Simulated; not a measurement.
YN under a change: uniaxial strain ε_xx = +1.57 %

Base system: YN in the rock salt structure (space group Fm-3m, No. 225; a = 4.896 Å). Axes: x, y, z lie along the cube axes.

Now apply this change: uniaxial strain ε_xx = +1.57 %, all other strain components held at zero; the atoms relax in the strained cell.

All numbers come from DFT with r2SCAN, PAW potentials and a 500 eV plane-wave cutoff, spin-orbit coupling left out. k-mesh 12×12×12 (Γ-centred); smearing 0.05 eV (Fermi–Dirac).

```tsv
quantity	base	changed	shift
space group	Fm-3m (No. 225)	I4/mmm (No. 139)	–
shortest interatomic distance	2.448 Å	2.448 Å	0.000 Å
energy relative to the base (free energy F)	0 meV/atom	+3.5 meV/atom	+3.5 meV/atom
pressure (mean of the normal stresses, compression positive)	0.00 GPa	-2.47 GPa	-2.47 GPa
band gap	0.58 eV	0.57 eV	-0.01 eV
gap character	–	indirect, Γ → X	–
smallest direct gap	0.98 eV	0.99 eV	+0.01 eV
electron mass	1.3 mₑ along k, 0.15 mₑ across (at X)	1.3 mₑ along k, 0.15 mₑ across (at X)	–
valence-band top at Γ (three highest levels, from the VBM)	0.00, 0.00, 0.00 eV	0.00, 0.00, -0.06 eV	–
valley order (the lowest conduction-band minima on the path, energy above the VBM, named in the base's zone)	X along ⟨100⟩ 0.58 eV	X along [010] 0.57 eV; X along [100] 0.62 eV	–
stress (xx, yy, zz, yz, xz, xy; compression positive)	–	(-4.78, -1.32, -1.32, 0.00, 0.00, 0.00) GPa	–
```

Masses are band curvatures over ±0.01 Å⁻¹ around the edge. Along k means along the line from Γ to the band edge. Stability against distortions was not tested. k-point labels follow each cell's own Brillouin zone.
